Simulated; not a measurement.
**Polytypes of AlN**

Each stacking of close-packed layers was relaxed in full (another structure type may lie lower); h and c name layers with hexagonal and cubic neighbours, and n counts the layers along c. The k-point meshes leave errors of the order of half a meV per atom in these differences.

Levels used, each named beside its values: PBE (plane waves to 420 eV, PAW); HSE06 (plane waves to 420 eV, PAW). Geometries and values that name no level are of the first. Scalar-relativistic, without spin–orbit coupling; PBE gaps are too small against experiment. HSE06 ran on meshes of its own (6×6×3); its edges and gaps are taken over the mesh and over extra points off it, mostly where PBE has its edges.

```tsv
polytype (h, c layers)	hexagonality (%)	space group	a (Å)	c/(n a)	E − E(3C), PBE (meV/atom)	PBE gap (eV)	HSE06 gap (eV)
21R (hccchcc)	29	R3m	3.117	0.8130	-5.7	–	–
21R (hccccch)	29	R3m	3.117	0.8131	-5.6	–	–
7H (hcccchc)	29	P3m1	3.117	0.8131	-5.7	–	–
21R (hcchhhc)	57	R3m	3.122	0.8090	-11.6	–	–
10H (hcchchhhhc)	60	P3m1	3.122	0.8085	-12.2	–	–
8H (hchhhhhc)	75	P3m1	3.125	0.8061	-15.6	–	–
2H (hh)	100	P6_3mc	3.130	0.8016	___	4.03	5.38
```

### Question
Some entries are withheld; supply them.

### Answer

- 2H (hh), E − E(3C), PBE (meV/atom): -21.4
